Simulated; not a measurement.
A periodic model of amorphous Si24O47F2:

```
F2O47Si24
1.0
   10.32905     0.00000     0.00000
    0.00000    10.32905     0.00000
    0.00000     0.00000    10.32905
Si O F
24 47 2
Direct
  0.82364   0.42403   0.27111
  0.43262   0.29321   0.96710
  0.69374   0.28403   0.04372
  0.13252   0.05243   0.91690
  0.83029   0.68507   0.93118
  0.86724   0.93221   0.81232
  0.66816   0.43519   0.54342
  0.42031   0.00936   0.87320
  0.05194   0.51847   0.94279
  0.81458   0.97166   0.50903
  0.39732   0.57156   0.54520
  0.65745   0.98607   0.03513
  0.22477   0.16677   0.15924
  0.38473   0.04270   0.59138
  0.78769   0.70253   0.19972
  0.21618   0.59572   0.40353
  0.62268   0.17186   0.46494
  0.60764   0.86212   0.31202
  0.10308   0.41405   0.22050
  0.17842   0.24036   0.68339
  0.28554   0.49123   0.78983
  0.02986   0.80443   0.36851
  0.80727   0.43482   0.81873
  0.30368   0.93334   0.33902
  0.64429   0.13883   0.05712
  0.01597   0.96453   0.85720
  0.38816   0.40925   0.87255
  0.52440   0.93195   0.96463
  0.30993   0.17675   0.62596
  0.74359   0.56095   0.89001
  0.91976   0.76500   0.26131
  0.55601   0.36127   0.04028
  0.16325   0.27363   0.25619
  0.96500   0.44542   0.83125
  0.36303   0.59354   0.69786
  0.76431   0.30728   0.90195
  0.29041   0.96273   0.49394
  0.60007   0.29465   0.55893
  0.77528   0.98396   0.92860
  0.28406   0.47228   0.48401
  0.45085   0.87616   0.31282
  0.66779   0.94307   0.18885
  0.97465   0.41758   0.31160
  0.32585   0.24944   0.07212
  0.69297   0.88868   0.44610
  0.29991   0.06085   0.24643
  0.19414   0.53946   0.25728
  0.76140   0.75849   0.05253
  0.97376   0.64755   0.98605
  0.42505   0.96298   0.72164
  0.78442   0.30940   0.17059
  0.19690   0.39323   0.70489
  0.74452   0.43617   0.40615
  0.34347   0.68834   0.44674
  0.16678   0.85658   0.30266
  0.45514   0.16477   0.87554
  0.08193   0.67315   0.44624
  0.84747   0.77586   0.80475
  0.77301   0.12027   0.46541
  0.18918   0.56919   0.88603
  0.82612   0.98094   0.66747
  0.76564   0.44562   0.66681
  0.11163   0.10139   0.06672
  0.80491   0.54943   0.18025
  0.27231   0.97721   0.92054
  0.14242   0.17834   0.82295
  0.95515   0.91328   0.45909
  0.07244   0.42209   0.06589
  0.65316   0.71369   0.28164
  0.51842   0.06700   0.51344
  0.55162   0.54252   0.53599
  0.06150   0.21710   0.58608
  0.58316   0.20946   0.32090
```

Methods: PBE, scalar-relativistic without spin-orbit coupling; r2SCAN, scalar-relativistic without spin-orbit coupling; HSE06, scalar-relativistic without spin-orbit coupling. Neutral PBE cell, which sets geometry, pressure and energy: sampling: a 2×2×2 Γ-centred mesh; Fermi-Dirac width 0.02 eV; no spin polarisation. Exact exchange is cut at the faces of this 10 Å cell, which leaves hybrid gaps a finite-size error.

The cell was made by melting and quenching with the CHGNet potential and then relaxed with DFT. O and F atoms were pushed apart under 1.9 Å during the dynamics, to hinder bonds among them. The hot cell started wider than the set density and was brought back towards it in steps. It is the lowest in DFT energy of 2 quenches. It is a model cell: composition and starting density were chosen by hand, and all elements were melted together. No dispersion term was used. Its density started from a set value of 2.21 and ended at 2.21 g/cm³. The quench (nominally 400 K/ps over its main leg) was far faster than any real one, so the model tends to hold more defects than a real film. Values belong to this one cell and scatter from quench to quench. The volume was held where the preparation left it.

Task: Give the pressure, the energy against reference phases and the spacing of the highest filled and lowest empty levels.

Result: 
```json
{
 "Pressure on a 2×2×2 Γ-centred mesh": "1.30 GPa",
 "Largest force and stress component on that mesh (the relaxation ran on the zone centre alone)": "0.03 eV/Å and 4.6 GPa",
 "Energy relative to alpha cristobalite + SiF4 (I-43m) (lowest mix at this level among the phases computed, not always the ambient ones)": "0.111 eV/atom",
 "Level gap on a 2×2×2 Γ-centred mesh (PBE)": "5.18 eV",
 "Level gap at the zone centre (PBE)": "5.19 eV",
 "Level gap at the zone centre (r2SCAN)": "5.90 eV",
 "Level gap at the zone centre (HSE06)": "7.03 eV",
 "Distance between the nearest levels spread over more than a fifth of the atoms or a third of the atoms of their main element (six at least) (PBE, zone centre)": "5.35 eV"
}
```

Task: At PBE and the zone centre, how localised are the states just below and above the Fermi level (participation number: the atoms over which a state spreads)?

Result: The highest filled state is spread over 5.5 atoms' worth, largest on O40, with weights by element (charge in smoothed Voronoi cells) O 0.95, Si 0.05, F 0.00. The lowest empty state is spread over 60.9 atoms' worth, largest on O67, with weights by element (charge in smoothed Voronoi cells) O 0.68, Si 0.29, F 0.03.

At PBE the levels at the filled edge of the gap are localised (band-tail or defect states).

Neighbours within Si-Si 2.60 Å, Si-O 1.90 Å, Si-F 2.02 Å, O-O 1.58 Å, O-F 1.48 Å, F-F 1.37 Å count as bonded. Two cations that share two anions don't count as bonded, nor two that share one unless they lie closer than Si-Si 2.38 Å.

Added carriers, by PBE, scalar-relativistic without spin-orbit coupling run with an electronic-structure code on the zone centre alone. Charged cells keep the cell fixed and stand in a uniform background, with no image correction, at a width of 0.01 eV; where the count is odd the moment is locked at 1 μB, unless the neutral cell bore moments. Each starts from the undistorted neutral geometry alone. PBE's self-interaction favours spread-out carriers, so it can miss traps that a hybrid finds.

Task: What happens at PBE when the cell takes an extra electron and the atoms relax?

Result: Relaxation lowers the charged cell by 0.03 eV. The largest moves are O62 0.06 Å, F73 0.05 Å, O71 0.05 Å, O39 0.04 Å. The level that holds the added charge spreads over 60.8 atoms' worth, most on O67 (weight 0.03): a carrier spread over the cell. No bond crosses its cut-off with a change of over 0.15 Å. Made neutral again at that geometry, the cell lies +0.03 eV from the neutral start.

Task: What happens at PBE when the cell takes a hole and the atoms relax?

Result: Relaxation lowers the charged cell by 0.08 eV. The largest moves are O40 0.11 Å, O52 0.10 Å, O47 0.09 Å, Si11 0.09 Å. The level that was emptied spreads over 7.7 atoms' worth, most on O40 (weight 0.28): a partly localised carrier. No bond crosses its cut-off with a change of over 0.15 Å. Made neutral again at that geometry, the cell lies +0.21 eV from the neutral start.
